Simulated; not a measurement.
Starting structure for a constructed model of the (100) surface of fcc Cu, p(2x2) layer of Te, one a cell, on the site that continues the host's stacking (bottom of the slab: a bare face, its two planes held).

```
CELL_PARAMETERS angstrom
      5.13360     0.00000     0.00000
      0.00000     5.13360     0.00000
      0.00000     0.00000    27.50000
ATOMIC_POSITIONS crystal
  Cu 0.25000 0.25000 0.29576
  Cu 0.25000 0.75000 0.29576
  Cu 0.75000 0.25000 0.29576
  Cu 0.75000 0.75000 0.29576
  Cu 0.50000 0.50000 0.36176
  Cu 0.50000 0.00000 0.36176
  Cu 0.00000 0.50000 0.36176
  Cu 0.00000 0.00000 0.36176
  Cu 0.75000 0.75000 0.42776
  Cu 0.75000 0.25000 0.42776
  Cu 0.25000 0.75000 0.42776
  Cu 0.25000 0.25000 0.42776
  Cu 0.00000 0.00000 0.49376
  Cu 0.00000 0.50000 0.49376
  Cu 0.50000 0.00000 0.49376
  Cu 0.50000 0.50000 0.49376
  Cu 0.25000 0.25000 0.55976
  Cu 0.25000 0.75000 0.55976
  Cu 0.75000 0.25000 0.55976
  Cu 0.75000 0.75000 0.55976
  Cu 0.50000 0.50000 0.62576
  Cu 0.50000 0.00000 0.62576
  Cu 0.00000 0.50000 0.62576
  Cu 0.00000 0.00000 0.62576
  Te 0.75000 0.75000 0.70424
```

Method: PBE (plane waves to 420 eV, PAW).

Set-up: 25 atoms, 11.2 Å thick at the start; mesh 8x8x1; 0.1 eV smearing; dipole correction on; 8 atoms held, the rest relaxed; start symmetry kept, larger cells not searched; no spin, no spin-orbit, no U. Held atoms (counted from 1): 1, 2, 3, 4, 5, 6, 7, 8.

Task: Which atoms move most when this structure relaxes, how far, and what energy is gained?

Result: the energy falls by 0.42 eV. It is one candidate, not shown to be the stable structure of the face. Moves over a fifth of the largest (Å, atoms counted from 1):

| atom | Δx | Δy | Δz |
|---|---|---|---|
| Te25 | 0.00 | 0.00 | -0.35 |

Path of the relaxation:

| step | E − E_final (eV) | largest force component (eV/Å) |
|---|---|---|
| 1 | 0.419 | 2.079 |
| 2 | 0.080 | 0.903 |
| 3 | 0.012 | 0.315 |
| 4 | 0.000 | 0.026 |
| 5 | 0.000 | 0.004 |
